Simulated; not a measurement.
The reference is BN in the zinc blende structure (space group F-43m, No. 216; a = 3.606 Å). Axes: x, y, z lie along the cube axes.

Method: PBEsol (PAW, no SOC).

Strains are applied to the cell and any free atomic positions relax.

One change was made to it. Results:

The valence-band top at Γ (three highest levels, from the VBM) goes from 0.00, 0.00, 0.00 eV to 0.00, 0.00, -0.25 eV; the pressure (mean of the normal stresses, compression positive) goes from zero to -9.10 GPa; the valley order (the lowest conduction-band minima on the path, energy above the VBM, named in the base's zone) goes from X along ⟨100⟩ 4.30 eV to X along [010] 4.05 eV; X along [001] 4.47 eV.

Problem. Which change produced these results?
(A) uniaxial strain ε_zz = +2.50 %
(B) uniaxial strain ε_zz = −2.00 %
(C) uniaxial strain ε_zz = −1.00 %
(D) uniaxial strain ε_zz = +2.00 %

Solution. A, uniaxial strain ε_zz = +2.50 %. For comparison, the valley order in the other runs: uniaxial strain ε_zz = +2.00 % gives X along [010] 4.10 eV; X along [001] 4.44 eV; uniaxial strain ε_zz = −2.00 % gives X along [001] 3.95 eV; X along [100] 4.31 eV; uniaxial strain ε_zz = −1.00 % gives X along [001] 4.12 eV; X along [100] 4.30 eV.

The levels and masses belong to the bands next to the band gap. No phonon test of stability was made.
